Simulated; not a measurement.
# Response to strain in PbTiO3

The reference is PbTiO3 (space group P4mm, No. 99).

```xyz
5
Lattice="3.8419 0.0000 0.0000 0.0000 3.8419 0.0000 0.0000 0.0000 4.4871" Properties=species:S:1:pos:R:3 pbc="T T T"
Ti     1.9210     1.9210     2.1316
Pb     0.0000     0.0000     0.1059
O      1.9210     1.9210     3.8729
O      1.9210     0.0000     1.6697
O      0.0000     1.9210     1.6697
```

Cartesian axes are those of the cell as printed.

Strains are applied to the cell and any free atomic positions relax; under biaxial strain the out-of-plane vector relaxes too; under stress the whole cell relaxes.

The values are results of r2SCAN (plane waves to 500 eV, PAW, scalar-relativistic without spin-orbit coupling), not measurements.

```csv
change,band gap,volume per atom,smallest direct gap,width of the top valence band
base,2.15 eV,13.25 Å³,3.16 eV,1.61 eV
"biaxial strain −0.61 %, plane normal [001], relaxed out of plane",2.16 eV,13.30 Å³,3.29 eV,1.63 eV
"biaxial strain +0.36 %, plane normal [001], relaxed out of plane",2.14 eV,13.20 Å³,3.06 eV,1.59 eV
isotropic strain −4.18 %,1.82 eV,11.65 Å³,3.00 eV,2.04 eV
isotropic strain −0.83 %,2.10 eV,12.92 Å³,3.14 eV,1.68 eV
"uniaxial stress, 8 GPa tension along x",___,___,___,–
"uniaxial stress, 8 GPa compression along z",1.87 eV,12.18 Å³,1.88 eV,1.49 eV
```

Complete the table.


- uniaxial stress, 8 GPa tension along x, band gap: 2.01 eV
- uniaxial stress, 8 GPa tension along x, volume per atom: 13.02 Å³
- uniaxial stress, 8 GPa tension along x, smallest direct gap: 2.41 eV

With Pb present, leaving out spin-orbit coupling can change the band edges. Stability under load was not tested beyond the relaxation. The final runs are not spin-polarised.

The program is a first-principles code.
